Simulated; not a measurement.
The parent structure is HfN in the rock salt structure (space group Fm-3m, No. 225; a = 4.548 Å).

All numbers come from PBE, PAW, 420 eV (spin-orbit coupling left out).

One change was made to it. Results:

```json
[
 {"quantity": "density", "base": "13.59 g/cm³", "after": "9.63 g/cm³"},
 {"quantity": "shortest interatomic distance", "base": "2.274 Å", "after": "2.975 Å"},
 {"quantity": "space group", "base": "Fm-3m (No. 225)", "after": "Fm-3m (No. 225)"}
]
```

Q: Which change produced these results?
A) N → I
B) N → B
C) Hf → Zr
D) N → Br

A: A, N → I. For comparison, the density in the other runs: Hf → Zr gives 7.21 g/cm³; N → B gives 11.13 g/cm³; N → Br gives 9.82 g/cm³.

A substituted structure can be a hypothetical phase: it was relaxed in the symmetry of its start and not tested for stability. Run without spin polarisation: HfI (odd electron count), ZrN (odd electron count), HfB (odd electron count) and HfBr (odd electron count).
